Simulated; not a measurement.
Start of a relaxation of (Sr,Ba)TiO3 alloy cell BaSrTi2O6 (perovskite start), prepared with a machine-learned potential:

```yaml
crystal:
  lattice:
    - [8.05574, -0.00764, -0.01094]
    - [-0.00765, 8.01751, 0.00528]
    - [-0.01093, 0.00527, 8.01676]
  atoms:
    - { symbol: Sr, position: [0.99004, 0.00579, 0.00693] }
    - { symbol: Sr, position: [0.99085, 0.00474, 0.50579] }
    - { symbol: Ba, position: [0.99612, 0.50135, 0.00284] }
    - { symbol: Sr, position: [0.99049, 0.50488, 0.50536] }
    - { symbol: Ba, position: [0.49514, 0.00165, 0.00267] }
    - { symbol: Ba, position: [0.49544, 0.00124, 0.50258] }
    - { symbol: Ba, position: [0.49548, 0.50160, 0.00252] }
    - { symbol: Sr, position: [0.48706, 0.50489, 0.50552] }
    - { symbol: Ti, position: [0.23818, 0.25494, 0.25949] }
    - { symbol: Ti, position: [0.23723, 0.25416, 0.75378] }
    - { symbol: Ti, position: [0.23775, 0.75546, 0.25890] }
    - { symbol: Ti, position: [0.23731, 0.75562, 0.75413] }
    - { symbol: Ti, position: [0.74296, 0.25669, 0.25922] }
    - { symbol: Ti, position: [0.74246, 0.25613, 0.75264] }
    - { symbol: Ti, position: [0.74371, 0.75547, 0.25958] }
    - { symbol: Ti, position: [0.74365, 0.75565, 0.75457] }
    - { symbol: O, position: [0.24895, 0.24218, 0.99156] }
    - { symbol: O, position: [0.25222, 0.24521, 0.49376] }
    - { symbol: O, position: [0.24987, 0.74639, 0.99230] }
    - { symbol: O, position: [0.25254, 0.74047, 0.49417] }
    - { symbol: O, position: [0.75942, 0.24289, 0.99267] }
    - { symbol: O, position: [0.76115, 0.24320, 0.49482] }
    - { symbol: O, position: [0.75826, 0.74745, 0.99228] }
    - { symbol: O, position: [0.76048, 0.74435, 0.49421] }
    - { symbol: O, position: [0.24870, 0.99216, 0.24738] }
    - { symbol: O, position: [0.24867, 0.99202, 0.74200] }
    - { symbol: O, position: [0.25299, 0.49205, 0.25088] }
    - { symbol: O, position: [0.25160, 0.49172, 0.73862] }
    - { symbol: O, position: [0.76139, 0.99261, 0.24765] }
    - { symbol: O, position: [0.76054, 0.99205, 0.74440] }
    - { symbol: O, position: [0.75807, 0.49282, 0.25332] }
    - { symbol: O, position: [0.75799, 0.49209, 0.73884] }
    - { symbol: O, position: [0.00682, 0.24162, 0.24937] }
    - { symbol: O, position: [0.00650, 0.24183, 0.74028] }
    - { symbol: O, position: [0.00670, 0.74520, 0.24992] }
    - { symbol: O, position: [0.00642, 0.74468, 0.73921] }
    - { symbol: O, position: [0.50923, 0.24740, 0.24992] }
    - { symbol: O, position: [0.50907, 0.24862, 0.74221] }
    - { symbol: O, position: [0.50941, 0.74329, 0.25105] }
    - { symbol: O, position: [0.50922, 0.74174, 0.74123] }
```

Method: PBE (plane waves to 420 eV, PAW). Spin–orbit coupling is left out; the runs are not spin-polarised. Its k-point mesh 3×3×3, Fermi–Dirac width 0.01 eV.

Held fixed: nothing of the cell; free forces relaxed under 0.03 eV/Å.

What does it relax into, and how much energy is released?

The energy falls by 0.052 eV, and the end has space group P1.

```yaml
crystal:
  lattice:
    - [8.01004, -0.01779, -0.01674]
    - [-0.01770, 8.01204, 0.01580]
    - [-0.01667, 0.01582, 7.99449]
  atoms:
    - { symbol: Sr, position: [0.99285, 0.00621, 0.00698] }
    - { symbol: Sr, position: [0.99316, 0.00556, 0.50525] }
    - { symbol: Ba, position: [0.99707, 0.50116, 0.00230] }
    - { symbol: Sr, position: [0.99342, 0.50563, 0.50547] }
    - { symbol: Ba, position: [0.49645, 0.00154, 0.00257] }
    - { symbol: Ba, position: [0.49663, 0.00115, 0.50193] }
    - { symbol: Ba, position: [0.49633, 0.50150, 0.00248] }
    - { symbol: Sr, position: [0.49138, 0.50619, 0.50572] }
    - { symbol: Ti, position: [0.23855, 0.25688, 0.26079] }
    - { symbol: Ti, position: [0.23774, 0.25677, 0.75477] }
    - { symbol: Ti, position: [0.23776, 0.75698, 0.25992] }
    - { symbol: Ti, position: [0.23736, 0.75806, 0.75508] }
    - { symbol: Ti, position: [0.74358, 0.25810, 0.26123] }
    - { symbol: Ti, position: [0.74267, 0.25811, 0.75471] }
    - { symbol: Ti, position: [0.74391, 0.75682, 0.26083] }
    - { symbol: Ti, position: [0.74392, 0.75802, 0.75603] }
    - { symbol: O, position: [0.24972, 0.24244, 0.99148] }
    - { symbol: O, position: [0.24970, 0.24417, 0.49382] }
    - { symbol: O, position: [0.24960, 0.74590, 0.99173] }
    - { symbol: O, position: [0.25306, 0.74015, 0.49368] }
    - { symbol: O, position: [0.75741, 0.24252, 0.99157] }
    - { symbol: O, position: [0.76126, 0.24258, 0.49402] }
    - { symbol: O, position: [0.75797, 0.74689, 0.99196] }
    - { symbol: O, position: [0.75830, 0.74301, 0.49394] }
    - { symbol: O, position: [0.24886, 0.99091, 0.24726] }
    - { symbol: O, position: [0.24764, 0.99136, 0.74216] }
    - { symbol: O, position: [0.25192, 0.49087, 0.25074] }
    - { symbol: O, position: [0.25219, 0.49093, 0.73925] }
    - { symbol: O, position: [0.76003, 0.99097, 0.24696] }
    - { symbol: O, position: [0.76039, 0.99141, 0.74348] }
    - { symbol: O, position: [0.75759, 0.49139, 0.25193] }
    - { symbol: O, position: [0.75624, 0.49144, 0.73887] }
    - { symbol: O, position: [0.00594, 0.24009, 0.24648] }
    - { symbol: O, position: [0.00564, 0.24276, 0.74152] }
    - { symbol: O, position: [0.00579, 0.74454, 0.24983] }
    - { symbol: O, position: [0.00558, 0.74299, 0.73850] }
    - { symbol: O, position: [0.50809, 0.24636, 0.25006] }
    - { symbol: O, position: [0.50780, 0.24721, 0.74141] }
    - { symbol: O, position: [0.50834, 0.74233, 0.24991] }
    - { symbol: O, position: [0.50823, 0.74243, 0.74194] }
```
